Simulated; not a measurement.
The reference is PbTiO3 (space group P4mm, No. 99).

```yaml
crystal:
  lattice:
    - [3.86044, 0.00000, 0.00000]
    - [0.00000, 3.86044, 0.00000]
    - [0.00000, 0.00000, 4.26010]
  atoms:
    - { symbol: Ti, position: [0.50000, 0.50000, 0.46587] }
    - { symbol: Pb, position: [0.00000, 0.00000, 0.00599] }
    - { symbol: O, position: [0.50000, 0.50000, 0.87936] }
    - { symbol: O, position: [0.50000, 0.00000, 0.37739] }
    - { symbol: O, position: [0.00000, 0.50000, 0.37739] }
```

Cartesian axes are those of the cell as printed.

Levels (PAW): PBEsol (420 eV, no spin-orbit coupling); HSE06 (420 eV, spin-orbit coupling left out).

Its gap is 1.70 eV with PBEsol and 2.93 eV with HSE06.

Modification: the cell is compressed by 3.93 % along x with no lateral relaxation, atoms relaxed at fixed cell.

With PBEsol the gap becomes 1.58 eV.

If the HSE06 correction stayed the same, what would the HSE06 gap be, and what does the HSE06 run give?

A rigid correction of +1.23 eV gives 2.81 eV. The HSE06 run gives 2.78 eV, so the two effects roughly add.

Single points use the geometry relaxed with PBEsol. HSE06 was sampled on its mesh, a few special points and the semilocal edge points, so its gap is an upper bound. Spin-orbit coupling, missing from the scalar runs, can matter with Pb. The cells carry an imposed strain or load. Stability against distortions was not tested. All final runs are without spin polarisation.
